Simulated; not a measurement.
# Sn: response to strain

The parent structure is Sn (space group I4_1/amd, No. 141; relaxed with 0.1 eV smearing).

```yaml
crystal:
  lattice:
    - [-2.97480, 2.97480, 1.60677]
    - [2.97480, -2.97480, 1.60677]
    - [2.97480, 2.97480, -1.60677]
  atoms:
    - { symbol: Sn, position: [0.75000, 0.25000, 0.50000] }
    - { symbol: Sn, position: [0.00000, 0.00000, 0.00000] }
```

Cartesian axes are those of the cell as printed.

Strains are applied to the cell and any free atomic positions relax; under biaxial strain the out-of-plane vector relaxes too; under stress the whole cell relaxes.

Method: PBE (PAW; 420 eV plane waves; no spin-orbit coupling), earlier PAW set.

Notes on the quantities. energy relative to the base: free energy F; pressure: mean of the normal stresses, compression positive.

| change | energy relative to the base | volume per atom | pressure | space group |
|---|---|---|---|---|
| base | 0 meV/atom | 28.44 Å³ | 0.0 GPa | I4_1/amd (No. 141) |
| biaxial strain −1.82 %, plane normal [001], relaxed out of plane | +5.6 meV/atom | 27.84 Å³ | 1.1 GPa | I4_1/amd (No. 141) |
| biaxial strain −0.45 %, plane normal [001], relaxed out of plane | +0.3 meV/atom | 28.23 Å³ | 0.4 GPa | I4_1/amd (No. 141) |
| biaxial strain +1.04 %, plane normal [001], relaxed out of plane | +1.8 meV/atom | 28.79 Å³ | -0.5 GPa | I4_1/amd (No. 141) |
| isotropic strain +1.24 % | … | 29.51 Å³ | -1.6 GPa | I4_1/amd (No. 141) |
| uniaxial strain ε_yy = −2.88 % | +4.3 meV/atom | 27.62 Å³ | 1.5 GPa | Imma (No. 74) |
| uniaxial strain ε_yy = −0.83 % | … | 28.20 Å³ | 0.4 GPa | Imma (No. 74) |
| uniaxial strain ε_yy = −0.50 % | +0.1 meV/atom | 28.30 Å³ | 0.2 GPa | Imma (No. 74) |
| uniaxial stress, 2 GPa compression along z | +4.0 meV/atom | 28.08 Å³ | – | I4_1/amd (No. 141) |
| tensor shear ε_xz = −0.96 % | +0.6 meV/atom | 28.44 Å³ | 0.0 GPa | C2/m (No. 12) |

Q: What belongs in the blanks?

A: 
- isotropic strain +1.24 %, energy relative to the base: +5.5 meV/atom
- uniaxial strain ε_yy = −0.83 %, energy relative to the base: +0.4 meV/atom

A biaxial case was relaxed in a doubled cell and then solved in the primitive one. Beyond what the load breaks, stability against distortions was not tested.
